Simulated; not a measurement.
A calculation on Ni3Ge (Pm-3m, No. 221, 4 atoms in the cell; start mp-21008) returned lattice constant a 3.536 Å, formation enthalpy -0.342 eV/atom.

### Question
Which level of theory produced these numbers?
A) LDA
B) r²SCAN
C) PBE-D3(BJ)
D) r²SCAN+rVV10

### Answer
C, PBE-D3(BJ)

The others give: LDA 3.489 Å, -0.355 eV/atom; r²SCAN 3.533 Å, -0.244 eV/atom; r²SCAN+rVV10 3.521 Å, -0.264 eV/atom.

Unless a cell is named, each level is at its own relaxed cell (LDA 10.62, PBE-D3(BJ) 11.05, r²SCAN 11.02, r²SCAN+rVV10 10.91 Å³/atom).

The crystal itself was run without spin with LDA, r²SCAN, r²SCAN+rVV10, PBE-D3(BJ); a magnetic state was not tried in these runs.

Caveats: the relaxation could not lower the start's symmetry, so the cell can be a saddle point above a distorted one (LDA, r²SCAN, r²SCAN+rVV10, PBE-D3(BJ)). The program's density-functional and Hartree–Fock values are scalar-relativistic unless marked +SOC, with PAW data made under PBE.

A start named mp-… is a Materials Project structure, which need not be a measured phase.
